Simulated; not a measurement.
## Carrier properties of ZrO2 (P4_2/nmc)

Data:

```yaml
crystal:
  lattice:
    - [3.58446, 0.00000, 0.00000]
    - [0.00000, 3.58446, 0.00000]
    - [0.00000, 0.00000, 5.17721]
  atoms:
    - { symbol: Zr, position: [0.00000, 0.00000, 0.00000] }
    - { symbol: Zr, position: [0.50000, 0.50000, 0.50000] }
    - { symbol: O, position: [0.00000, 0.50000, 0.29854] }
    - { symbol: O, position: [0.00000, 0.50000, 0.79854] }
    - { symbol: O, position: [0.50000, 0.00000, 0.20146] }
    - { symbol: O, position: [0.50000, 0.00000, 0.70146] }
```

Calculation: PBEsol with spin-orbit coupling, rigid bands (plane waves, PAW). Condition of this run: spin-orbit coupling switched on. How the cell was made: cell and atoms relaxed with PBEsol.

```yaml
band_gap: 4.00 eV
electron conductivity mass (300 K, dilute): 0.62 (x), 0.62 (y), 2.2 (z) mₑ
hole conductivity mass (300 K, dilute): 4.1 (x), 4.1 (y), 0.85 (z) mₑ
effective density of states N_c (300 K): 2.2e19 cm⁻³
effective density of states N_v (300 K): 6.4e20 cm⁻³
density_of_states_mass_electrons: 0.93 mₑ
density_of_states_mass_holes: 8.7 mₑ
Seebeck coefficient, n-type 1e19 cm⁻³, 300 K: -286 μV/K
best n-type power factor at 300 K for τ = 10 fs (best axis; densities from 1e16 to 1e21 cm⁻³ tried, whether or not they can be reached): 5.6 μW/(cm·K²) at 1e20 cm⁻³
Seebeck coefficient, p-type 1e19 cm⁻³, 300 K: 592 μV/K
```

Rigid bands; masses and Seebeck coefficients take one relaxation time τ for all states and one kind of carrier; polarons and phonon drag are left out.

ZrO2 (P4_2/nmc) is not the form stable at room temperature and pressure; it is a metastable, high-pressure, high- or low-temperature or hypothetical form.
